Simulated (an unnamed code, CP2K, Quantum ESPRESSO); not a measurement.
**Code comparison for LaOF (P4/nmm, 6 atoms in the cell)**

Self-consistent single point, at a second geometry (lattice scaled by 0.98). First geometry:

```
CELL_PARAMETERS angstrom
      3.97361     0.00000     0.00000
      0.00000     3.97361     0.00000
      0.00000     0.00000     5.67729
ATOMIC_POSITIONS crystal
  La 0.50000 0.00000 0.71571
  La 0.00000 0.50000 0.28429
  O  0.00000 0.00000 0.50000
  O  0.50000 0.50000 0.50000
  F  0.50000 0.50000 0.00000
  F  0.00000 0.00000 0.00000
```

Shared settings, as the unnamed code writes them: kpoints.mp_grid.grid = 8 8 5; scf.occupations.method = fixed. Potentials and cutoffs stand in the table.

```json
[
 {"code": "CP2K", "model": "PBEsol, GPW, DZVP-MOLOPT-SR-GTH basis, GTH-PBE potentials (GTH_POTENTIALS)", "ΔF from the first geometry (meV/atom)": "84.9", "pressure (GPa)": "21.61", "largest force (eV/Å)": "1.364", "gap on the mesh (eV)": "5.075", "cutoff": "grid 550 Ry"},
 {"code": "Quantum ESPRESSO", "model": "PBEsol, GBRV 1.5 ultrasoft (PBESOL) pseudopotentials", "ΔF from the first geometry (meV/atom)": "70.0", "pressure (GPa)": "18.28", "largest force (eV/Å)": "1.233", "gap on the mesh (eV)": "4.951", "cutoff": "40 Ry"},
 {"code": "unnamed code", "model": "PBEsol, PAW files made with PBE", "ΔF from the first geometry (meV/atom)": "67.8", "pressure (GPa)": "17.69", "largest force (eV/Å)": "1.181", "gap on the mesh (eV)": "4.891", "cutoff": "30.9 Ry"}
]
```

Gaps are read on the mesh.

The spread over the programs that give each value: ΔF from the first geometry within 17.1 meV/atom; pressure within 3.92 GPa; largest force within 0.183 eV/Å; gap on the mesh within 0.184 eV.

CP2K uses small atom-centred bases, whose incompleteness enters pressures, forces and empty levels differently from a plane-wave cutoff. The unnamed code's pressure is given at a fixed set of plane waves, as the other plane-wave codes print theirs; with its correction for the finite basis it is 18.03 GPa (the shift of 0.34 GPa shows how far the cutoff is from converged). In the pressure, CP2K (by 3.63) lies more than 1 GPa from the median of the plane-wave programs. In the gap, CP2K (by 0.154) lies more than 0.12 eV from the median of the plane-wave programs. In the force vectors, CP2K (by 0.157) lies more than 0.08 eV/Å from the median of the plane-wave programs.

The starting cell comes from a database of computed structures (which also holds hypothetical and non-ambient phases and stackings), without a prior relaxation at this level. Its lattice was rescaled by a random factor within 2.5 % of one. For this run, on top of that: lattice scaled by 0.98.

Keys are those of the unnamed code.
